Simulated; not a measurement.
We consider AlN (Fm-3m, No. 225, 2 atoms in the cell; start mp-1330; high-pressure phase), described by PBEsol (PAW).

Settings: plane-wave cutoff 520 eV, 14×14×14 k mesh, perturbation theory, scalar-relativistic PAW data made under PBE.

Cell (relaxed at this level):

```
AlN
1.0
    0.00000     2.02265     2.02265
    2.02265     0.00000     2.02265
    2.02265     2.02265     0.00000
Al N
1 1
Direct
  0.50000   0.50000   0.50000
  0.00000   0.00000   0.00000
```

Task: What does this level give for the high-frequency dielectric constant, Born effective charge (magnitude) and dielectric constant ε0 (ions relaxed)?

Result: 
high-frequency dielectric constant: 5.17
Born effective charge (magnitude): 2.97 e
dielectric constant ε0 (ions relaxed): 18.4

Note: the relaxation could not lower the start's symmetry, so the cell can be a saddle point above a distorted one.

A start named mp-… is a Materials Project structure, which need not be a measured phase.

The program is an electronic-structure code.
